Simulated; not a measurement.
LaAlO3, response to strain

The reference is LaAlO₃ (space group R-3c, No. 167).

```
CELL_PARAMETERS angstrom
      2.68404     1.54963     4.36995
     -2.68404     1.54963     4.36995
      0.00000    -3.09926     4.36995
ATOMIC_POSITIONS crystal
  La 0.25000 0.25000 0.25000
  La 0.75000 0.75000 0.75000
  Al 0.00000 0.00000 0.00000
  Al 0.50000 0.50000 0.50000
  O  0.77963 0.72037 0.25000
  O  0.25000 0.77963 0.72037
  O  0.72037 0.25000 0.77963
  O  0.22037 0.27963 0.75000
  O  0.75000 0.22037 0.27963
  O  0.27963 0.75000 0.22037
```

Cartesian axes are those of the cell as printed.

Strains are applied to the cell and any free atomic positions relax; under stress the whole cell relaxes.

All numbers come from r2SCAN, PAW, 500 eV (no spin-orbit coupling).

Notes on the quantities. energy relative to the base: free energy F.

| case | gap character | band gap | shortest interatomic distance | energy relative to the base |
|---|---|---|---|---|
| base | indirect, F → Γ | 4.39 eV | 1.903 Å | 0 meV/atom |
| isotropic strain −2.66 % | direct at Γ | 4.23 eV | 1.846 Å | [?] |
| tensor shear ε_xz = +2.54 % | indirect, T → Γ | 3.87 eV | [?] | [?] |
| uniaxial stress, 5 GPa compression along z | direct at Γ | 4.39 eV | 1.898 Å | +2.1 meV/atom |
| tensor shear ε_xz = −1.39 % | indirect, T → Γ | 4.03 eV | 1.883 Å | [?] |

Problem. Some entries are withheld; estimate them.

Solution. 
- isotropic strain −2.66 %, energy relative to the base: +47 meV/atom
- tensor shear ε_xz = +2.54 %, shortest interatomic distance: 1.866 Å
- tensor shear ε_xz = +2.54 %, energy relative to the base: +9.4 meV/atom
- tensor shear ε_xz = −1.39 %, energy relative to the base: +2.6 meV/atom

Stability under load was not tested beyond the relaxation. Labels are those of the standard path for the cell's own space group.
